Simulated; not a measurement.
This concerns the energy of configuration A over configuration B. The value is E(A) − E(B).

Cell A: a cell of 64 sites of AlN (wurtzite, P6₃mc) with composition Mg4Zr4Al24N32, with no site empty, Mg and Zr on Al sites laid out as in cell B, and the N atoms on the other side of the metal layers along c (polar axis reversed against cell B); spin state with PBE: run without spin, k-point mesh 4×2×2.
```
CELL_PARAMETERS angstrom
      6.26042     0.00000     0.00000
      0.00000    10.84337     0.00000
      0.00000     0.00000    10.03608
ATOMIC_POSITIONS crystal
  Al 0.24925 0.08374 0.25427
  Al 0.49756 0.16606 0.50275
  N  0.24984 0.08208 0.56472
  N  0.49787 0.15144 0.31743
  Mg 0.99028 0.32413 0.25163
  Al 0.24820 0.39949 0.50950
  N  0.00966 0.32110 0.57052
  N  0.24938 0.40238 0.32648
  Al 0.24962 0.08628 0.75063
  Al 0.49443 0.17373 0.00045
  N  0.24766 0.08571 0.06163
  N  0.50208 0.16167 0.81288
  Al 0.99971 0.32912 0.75331
  Al 0.24578 0.40590 0.99086
  N  0.00061 0.33275 0.04936
  N  0.24967 0.40560 0.80792
  Zr 0.23171 0.56869 0.26408
  Zr 0.51318 0.66733 0.50453
  N  0.23851 0.57636 0.53480
  N  0.50667 0.67585 0.29315
  Al 0.00296 0.83697 0.25538
  Al 0.24725 0.92484 0.49845
  N  0.00344 0.83714 0.55686
  N  0.24879 0.91590 0.31130
  Mg 0.23668 0.57671 0.74203
  Zr 0.49315 0.66556 0.99345
  N  0.23066 0.57195 0.05253
  N  0.50812 0.67459 0.78959
  Al 0.00298 0.83488 0.74505
  Al 0.24830 0.92537 0.99792
  N  0.02269 0.82769 0.06555
  N  0.24946 0.91776 0.81055
  Al 0.74940 0.08674 0.26040
  Al 0.00387 0.16540 0.50287
  N  0.75172 0.08493 0.55974
  N  0.00106 0.15041 0.31824
  Mg 0.50951 0.32701 0.25166
  Mg 0.75667 0.40962 0.50022
  N  0.49366 0.32465 0.56846
  N  0.75196 0.43045 0.30391
  Al 0.75000 0.08921 0.74479
  Al 0.00370 0.17283 0.00044
  N  0.74919 0.10060 0.06904
  N  0.99739 0.16068 0.81367
  Al 0.50043 0.33081 0.75249
  Al 0.75249 0.41046 0.00079
  N  0.49744 0.33628 0.04818
  N  0.75033 0.41729 0.81088
  Al 0.74945 0.58255 0.24684
  Al 0.99783 0.67110 0.50152
  N  0.77431 0.58608 0.57157
  N  0.97279 0.67818 0.31569
  Al 0.49717 0.84288 0.25416
  Al 0.75762 0.92535 0.49686
  N  0.50216 0.85081 0.55703
  N  0.75148 0.91729 0.30418
  Al 0.76088 0.58104 0.75358
  Al 0.00038 0.66568 0.99382
  N  0.76200 0.58188 0.05662
  N  0.98909 0.67684 0.81230
  Al 0.49884 0.84250 0.74374
  Zr 0.76107 0.92665 0.00290
  N  0.48799 0.84431 0.06461
  N  0.75199 0.92072 0.79919
```

Cell B: a supercell of 64 sites of AlN (wurtzite, P6₃mc) with Mg on an Al site (4 N at 1.98–2.05 Å); Zr on an Al site (4 N at 1.92–2.11 Å); Zr on an Al site (4 N at 1.99–2.09 Å); Mg on an Al site (4 N at 1.96–2.08 Å) and more; the closest two of these centres are 3.0 Å apart, the farthest 7.2 Å; spin state with PBE: run without spin, k-point mesh 4×2×2.
```xyz
64
Lattice="6.2604 0.0000 0.0000 0.0000 10.8434 0.0000 0.0000 0.0000 10.0361" Properties=species:S:1:pos:R:3 pbc="T T T"
Al     1.5540     0.8812     2.4918
Al     3.1027     1.8330     5.0061
N      1.5609     0.8840     4.3893
N      3.1408     1.5812     1.8124
Mg    -0.0674     3.4963     2.4784
Al     1.5398     4.3396     5.0799
N      0.0692     3.5177     4.4511
N      1.5523     4.3790     1.7393
Al     1.5592     0.9448     7.5030
Al     3.0986     1.8622    10.0088
N      1.5464     0.9377     9.3977
N      3.1175     1.7809     6.9084
Al    -0.0166     3.5860     7.4733
Al     1.5498     4.3940     9.9551
N     -0.0053     3.5819     9.3792
N      1.5599     4.3875     6.9515
Zr     1.4951     6.1784     2.4160
Zr     3.1453     7.2082     5.1383
N      1.4665     6.2307     4.5218
N      3.1844     7.3355     1.9724
Al     0.0080     9.0540     2.6002
Al     1.5470    10.0167     5.0447
N      0.0312     9.0530     4.4756
N      1.5488     9.8896     1.9230
Mg     1.4740     6.2517     7.5479
Zr     3.1626     7.2469     9.8942
N      1.4781     6.2430     9.6293
N      3.2024     7.3137     7.2261
Al     0.0222     9.0583     7.4697
Al     1.5570    10.0522    10.0759
N      0.1202     9.0143     9.3859
N      1.5666     9.9746     6.9226
Al     4.6790     0.9115     2.5843
Al     6.2828     1.8183     5.0031
N      4.6954     0.9222     4.4593
N      6.2211     1.5601     1.8007
Mg     3.1742     3.5185     2.4905
Mg     4.7197     4.4554     4.9922
N      3.0567     3.5591     4.4770
N      4.6883     4.6431     1.7995
Al     4.6972     0.9783     7.4273
Al     6.2816     1.8631    10.0070
N      4.6929     1.1049     9.3062
N      6.2699     1.7789     6.8986
Al     3.1418     3.6023     7.4770
Al     4.7251     4.4603    10.0101
N      3.1421     3.6164     9.3928
N      4.6939     4.5318     7.0343
Al     4.6988     6.3066     2.4710
Al     6.2448     7.2556     5.0663
N      4.7775     6.4147     4.3334
N      6.1349     7.3556     1.8560
Al     3.1043     9.0980     2.5922
Al     4.7374    10.0081     5.0361
N      3.1273     9.1572     4.4788
N      4.6902     9.9175     2.1065
Al     4.7764     6.2827     7.5300
Al     6.2621     7.2475    10.0343
N      4.8429     6.2671     9.3966
N      6.1713     7.3162     6.9021
Al     3.1397     9.1693     7.4985
Zr     4.7814    10.1154    10.0961
N      3.0890     9.2523     9.3938
N      4.7230     9.9919     6.9530
```

All numbers come from an electronic-structure code, plane waves with PAW, the program's default PAW set, cutoff 420 eV, 500 eV for r2SCAN. The structures are at rest with PBE, within the held lattices; other levels are single points on them. HSE06 runs on coarser k-point meshes, mended by the PBE difference between the two meshes. Neutral cells; Fermi-Dirac smearing of at most 0.05 eV in the solids, energies taken to zero width. Both cells are held at the lattice of pure AlN relaxed with PBE, not relaxed for the Mg and Zr content, so they are strained at every level, PBE too. Larger cells are relaxed from a start prepared with the learned potential CHGNet, on a coarser mesh till forces fall under 0.03 eV/Å, which some starts already meet. A dispersion term (D3(BJ), or D4 for r2SCAN) was computed beside these levels and is taken off wherever the name lacks it. No zero-point or thermal terms. No structure search was made; lower ones may exist. No correction for cell size.

### Question
What is the computed value (r2SCAN)?

### Answer
0.13 eV for A less B, so B lies lower.

### Question
How does the value move with the functional?

### Answer
| Level | value (eV) | less r2SCAN |
|---|---|---|
| PBE | 0.13 | 0.00 |
| HSE06 | 0.12 | -0.01 |

The levels shown span only 0.01 eV, too little to tell them apart.
